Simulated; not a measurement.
A set of related cells and their size of the site moment on Mn.

Cell A: a supercell of 108 sites of Al (fcc, Fm-3m) with Mn on an Al site (12 Al at 2.80 Å), k-point mesh 3×3×3.
```yaml
crystal:
  lattice:
    - [12.12333, 0.00000, 0.00000]
    - [0.00000, 12.12333, 0.00000]
    - [0.00000, 0.00000, 12.12333]
  atoms:
    - { symbol: Al, position: [0.00000, 0.99958, 0.00000] }
    - { symbol: Al, position: [0.00000, 0.16653, 0.16689] }
    - { symbol: Al, position: [0.16730, 0.00063, 0.16730] }
    - { symbol: Al, position: [0.16689, 0.16653, 0.00000] }
    - { symbol: Al, position: [0.00000, 0.00022, 0.33320] }
    - { symbol: Al, position: [0.00000, 0.16605, 0.50000] }
    - { symbol: Al, position: [0.16722, 0.00055, 0.50000] }
    - { symbol: Al, position: [0.16807, 0.16750, 0.33416] }
    - { symbol: Al, position: [0.00000, 0.00022, 0.66680] }
    - { symbol: Al, position: [0.00000, 0.16653, 0.83311] }
    - { symbol: Al, position: [0.16730, 0.00063, 0.83270] }
    - { symbol: Al, position: [0.16807, 0.16750, 0.66584] }
    - { symbol: Al, position: [0.00000, 0.33333, 0.00000] }
    - { symbol: Al, position: [0.00000, 0.50014, 0.16689] }
    - { symbol: Al, position: [0.16722, 0.33333, 0.16722] }
    - { symbol: Al, position: [0.16689, 0.50014, 0.00000] }
    - { symbol: Al, position: [0.00000, 0.33333, 0.33271] }
    - { symbol: Al, position: [0.00000, 0.50062, 0.50000] }
    - { symbol: Al, position: [0.16424, 0.33333, 0.50000] }
    - { symbol: Al, position: [0.16807, 0.49917, 0.33416] }
    - { symbol: Al, position: [0.00000, 0.33333, 0.66729] }
    - { symbol: Al, position: [0.00000, 0.50014, 0.83311] }
    - { symbol: Al, position: [0.16722, 0.33333, 0.83278] }
    - { symbol: Al, position: [0.16807, 0.49917, 0.66584] }
    - { symbol: Al, position: [0.00000, 0.66709, 0.00000] }
    - { symbol: Al, position: [0.00000, 0.83333, 0.16625] }
    - { symbol: Al, position: [0.16730, 0.66604, 0.16730] }
    - { symbol: Al, position: [0.16625, 0.83333, 0.00000] }
    - { symbol: Al, position: [0.00000, 0.66644, 0.33320] }
    - { symbol: Al, position: [0.00000, 0.83333, 0.50000] }
    - { symbol: Al, position: [0.16722, 0.66611, 0.50000] }
    - { symbol: Al, position: [0.16689, 0.83333, 0.33320] }
    - { symbol: Al, position: [0.00000, 0.66644, 0.66680] }
    - { symbol: Al, position: [0.00000, 0.83333, 0.83375] }
    - { symbol: Al, position: [0.16730, 0.66604, 0.83270] }
    - { symbol: Al, position: [0.16689, 0.83333, 0.66680] }
    - { symbol: Al, position: [0.33320, 0.00022, 0.00000] }
    - { symbol: Al, position: [0.33416, 0.16750, 0.16807] }
    - { symbol: Al, position: [0.50000, 0.00055, 0.16722] }
    - { symbol: Al, position: [0.50000, 0.16605, 0.00000] }
    - { symbol: Al, position: [0.33416, 0.00140, 0.33416] }
    - { symbol: Al, position: [0.33653, 0.16987, 0.50000] }
    - { symbol: Al, position: [0.50000, 0.99757, 0.50000] }
    - { symbol: Al, position: [0.50000, 0.16987, 0.33653] }
    - { symbol: Al, position: [0.33416, 0.00140, 0.66584] }
    - { symbol: Al, position: [0.33416, 0.16750, 0.83193] }
    - { symbol: Al, position: [0.50000, 0.00055, 0.83278] }
    - { symbol: Al, position: [0.50000, 0.16987, 0.66347] }
    - { symbol: Al, position: [0.33271, 0.33333, 0.00000] }
    - { symbol: Al, position: [0.33416, 0.49917, 0.16807] }
    - { symbol: Al, position: [0.50000, 0.33333, 0.16424] }
    - { symbol: Al, position: [0.50000, 0.50062, 0.00000] }
    - { symbol: Al, position: [0.33653, 0.33333, 0.33653] }
    - { symbol: Al, position: [0.33653, 0.49680, 0.50000] }
    - { symbol: Mn, position: [0.50000, 0.33333, 0.50000] }
    - { symbol: Al, position: [0.50000, 0.49680, 0.33653] }
    - { symbol: Al, position: [0.33653, 0.33333, 0.66347] }
    - { symbol: Al, position: [0.33416, 0.49917, 0.83193] }
    - { symbol: Al, position: [0.50000, 0.33333, 0.83576] }
    - { symbol: Al, position: [0.50000, 0.49680, 0.66347] }
    - { symbol: Al, position: [0.33320, 0.66644, 0.00000] }
    - { symbol: Al, position: [0.33320, 0.83333, 0.16689] }
    - { symbol: Al, position: [0.50000, 0.66611, 0.16722] }
    - { symbol: Al, position: [0.50000, 0.83333, 0.00000] }
    - { symbol: Al, position: [0.33416, 0.66526, 0.33416] }
    - { symbol: Al, position: [0.33271, 0.83333, 0.50000] }
    - { symbol: Al, position: [0.50000, 0.66910, 0.50000] }
    - { symbol: Al, position: [0.50000, 0.83333, 0.33271] }
    - { symbol: Al, position: [0.33416, 0.66526, 0.66584] }
    - { symbol: Al, position: [0.33320, 0.83333, 0.83311] }
    - { symbol: Al, position: [0.50000, 0.66611, 0.83278] }
    - { symbol: Al, position: [0.50000, 0.83333, 0.66729] }
    - { symbol: Al, position: [0.66680, 0.00022, 0.00000] }
    - { symbol: Al, position: [0.66584, 0.16750, 0.16807] }
    - { symbol: Al, position: [0.83270, 0.00063, 0.16730] }
    - { symbol: Al, position: [0.83311, 0.16653, 0.00000] }
    - { symbol: Al, position: [0.66584, 0.00140, 0.33416] }
    - { symbol: Al, position: [0.66347, 0.16987, 0.50000] }
    - { symbol: Al, position: [0.83278, 0.00055, 0.50000] }
    - { symbol: Al, position: [0.83193, 0.16750, 0.33416] }
    - { symbol: Al, position: [0.66584, 0.00140, 0.66584] }
    - { symbol: Al, position: [0.66584, 0.16750, 0.83193] }
    - { symbol: Al, position: [0.83270, 0.00063, 0.83270] }
    - { symbol: Al, position: [0.83193, 0.16750, 0.66584] }
    - { symbol: Al, position: [0.66729, 0.33333, 0.00000] }
    - { symbol: Al, position: [0.66584, 0.49917, 0.16807] }
    - { symbol: Al, position: [0.83278, 0.33333, 0.16722] }
    - { symbol: Al, position: [0.83311, 0.50014, 0.00000] }
    - { symbol: Al, position: [0.66347, 0.33333, 0.33653] }
    - { symbol: Al, position: [0.66347, 0.49680, 0.50000] }
    - { symbol: Al, position: [0.83576, 0.33333, 0.50000] }
    - { symbol: Al, position: [0.83193, 0.49917, 0.33416] }
    - { symbol: Al, position: [0.66347, 0.33333, 0.66347] }
    - { symbol: Al, position: [0.66584, 0.49917, 0.83193] }
    - { symbol: Al, position: [0.83278, 0.33333, 0.83278] }
    - { symbol: Al, position: [0.83193, 0.49917, 0.66584] }
    - { symbol: Al, position: [0.66680, 0.66644, 0.00000] }
    - { symbol: Al, position: [0.66680, 0.83333, 0.16689] }
    - { symbol: Al, position: [0.83270, 0.66604, 0.16730] }
    - { symbol: Al, position: [0.83375, 0.83333, 0.00000] }
    - { symbol: Al, position: [0.66584, 0.66526, 0.33416] }
    - { symbol: Al, position: [0.66729, 0.83333, 0.50000] }
    - { symbol: Al, position: [0.83278, 0.66611, 0.50000] }
    - { symbol: Al, position: [0.83311, 0.83333, 0.33320] }
    - { symbol: Al, position: [0.66584, 0.66526, 0.66584] }
    - { symbol: Al, position: [0.66680, 0.83333, 0.83311] }
    - { symbol: Al, position: [0.83270, 0.66604, 0.83270] }
    - { symbol: Al, position: [0.83311, 0.83333, 0.66680] }
```

Cell B: a supercell of 108 sites of Al (fcc, Fm-3m) with two times Mn on an Al site (11 Al at 2.75–2.82 Å and 1 Mn at 2.90 Å); the closest two of these centres are 2.9 Å apart, k-point mesh 3×3×3.
```xyz
108
Lattice="12.1233 0.0000 0.0000 0.0000 12.1233 0.0000 0.0000 0.0000 12.1233" Properties=species:S:1:pos:R:3 pbc="T T T"
Al     0.0072     0.0044     0.0072
Al     0.0104     2.0281     2.0283
Al     2.0345     0.0143     2.0345
Al     2.0283     2.0281     0.0104
Al    -0.0012     0.0012     4.0369
Al     0.0126     2.0226     6.0523
Al     2.0376     0.0205     6.0517
Al     2.0632     2.0570     4.0463
Al     0.0100     0.0120     8.0750
Al     0.0016     2.0136    10.1011
Al     2.0278     0.0120    10.0927
Al     2.0457     2.0401     8.0570
Al    -0.0003     4.0411    -0.0003
Al     0.0104     6.0541     2.0283
Al     2.0601     4.0411     2.0601
Al     2.0283     6.0541     0.0104
Al    -0.0249     4.0411     4.0328
Al     0.0126     6.0596     6.0523
Al     2.0291     4.0411     6.0148
Al     2.0632     6.0252     4.0463
Al     0.0048     4.0411     8.0861
Al     0.0016     6.0686    10.1011
Al     2.0167     4.0411    10.0980
Al     2.0457     6.0421     8.0570
Al     0.0072     8.0779     0.0072
Al    -0.0023    10.1028     2.0156
Al     2.0345     8.0679     2.0345
Al     2.0156    10.1028    -0.0023
Al    -0.0012     8.0810     4.0369
Al     0.0074    10.1028     6.0659
Al     2.0376     8.0617     6.0517
Al     2.0173    10.1028     4.0381
Al     0.0100     8.0702     8.0750
Al    -0.0044    10.1028    10.1072
Al     2.0278     8.0702    10.0927
Al     2.0209    10.1028     8.0819
Al     4.0369     0.0012    -0.0012
Al     4.0463     2.0570     2.0632
Al     6.0517     0.0205     2.0376
Al     6.0523     2.0226     0.0126
Al     4.0529    -0.0062     4.0529
Al     4.0889     2.1425     6.0139
Al     6.0498    -0.0062     6.0498
Al     6.0139     2.1425     4.0889
Al     4.0511     0.0205     8.0652
Al     4.0504     2.0226    10.0902
Al     6.0659     0.0012    10.1040
Al     6.0565     2.0570     8.0396
Al     4.0328     4.0411    -0.0249
Al     4.0463     6.0252     2.0632
Al     6.0148     4.0411     2.0291
Al     6.0523     6.0596     0.0126
Mn     4.0264     4.0411     4.0264
Al     4.0889     5.9397     6.0139
Mn     6.0764     4.0411     6.0764
Al     6.0139     5.9397     4.0889
Al     4.0880     4.0411     8.0736
Al     4.0504     6.0596    10.0902
Al     6.0700     4.0411    10.1277
Al     6.0565     6.0252     8.0396
Al     4.0369     8.0810    -0.0012
Al     4.0381    10.1028     2.0173
Al     6.0517     8.0617     2.0376
Al     6.0659    10.1028     0.0074
Al     4.0529     8.0885     4.0529
Al     4.0357    10.1028     6.0670
Al     6.0498     8.0885     6.0498
Al     6.0670    10.1028     4.0357
Al     4.0511     8.0617     8.0652
Al     4.0369    10.1028    10.0954
Al     6.0659     8.0810    10.1040
Al     6.0647    10.1028     8.0855
Al     8.0750     0.0120     0.0100
Al     8.0570     2.0401     2.0457
Al    10.0927     0.0120     2.0278
Al    10.1011     2.0136     0.0016
Al     8.0652     0.0205     4.0511
Al     8.0396     2.0570     6.0565
Al    10.1040     0.0012     6.0659
Al    10.0902     2.0226     4.0504
Al     8.0683     0.0143     8.0683
Al     8.0745     2.0281    10.0924
Al    10.0955     0.0044    10.0955
Al    10.0924     2.0281     8.0745
Al     8.0861     4.0411     0.0048
Al     8.0570     6.0421     2.0457
Al    10.0980     4.0411     2.0167
Al    10.1011     6.0686     0.0016
Al     8.0736     4.0411     4.0880
Al     8.0396     6.0252     6.0565
Al    10.1277     4.0411     6.0700
Al    10.0902     6.0596     4.0504
Al     8.0427     4.0411     8.0427
Al     8.0745     6.0541    10.0924
Al    10.1031     4.0411    10.1031
Al    10.0924     6.0541     8.0745
Al     8.0750     8.0702     0.0100
Al     8.0819    10.1028     2.0209
Al    10.0927     8.0702     2.0278
Al    10.1072    10.1028    -0.0044
Al     8.0652     8.0617     4.0511
Al     8.0855    10.1028     6.0647
Al    10.1040     8.0810     6.0659
Al    10.0954    10.1028     4.0369
Al     8.0683     8.0679     8.0683
Al     8.0872    10.1028    10.1050
Al    10.0955     8.0779    10.0955
Al    10.1050    10.1028     8.0872
```

All numbers come from an electronic-structure code, plane waves with PAW, the program's default PAW set, cutoff 420 eV, 500 eV for r2SCAN. The structures are at rest with PBE, within the held lattices; other levels are single points on them. Neutral cells; Fermi-Dirac smearing of at most 0.10 eV in the solids, energies taken to zero width. The lattices are those relaxed with PBE, so at other levels the solids can be strained, which adds to the spread. Larger cells are relaxed from a start prepared with the learned potential CHGNet, on a coarser mesh till forces fall under 0.03 eV/Å, which some starts already meet. Cells are local rest points, mostly with their start's symmetry. Spin states are those reached from the starting moments, not proven ground states. Values are for these cell sizes. A dispersion term ran beside these levels; it doesn't touch the electrons. Spin density integrated in a sphere around each atom; mean over the atoms, with the range where they differ.

Q: Predict the size of the site moment on Mn (μB) of each cell with r2SCAN.

A: 
```
cell  r2SCAN
----  ------
A       3.38
B       3.34
```

With r2SCAN the value differs by no more than 0.04 μB between the cells.

Q: Does the picture change with the functional?

A: 
| system | PBE |
|---|---|
| A | 2.47 |
| B | 2.54 |

With PBE the value of B exceeds that of A by 0.07 μB.
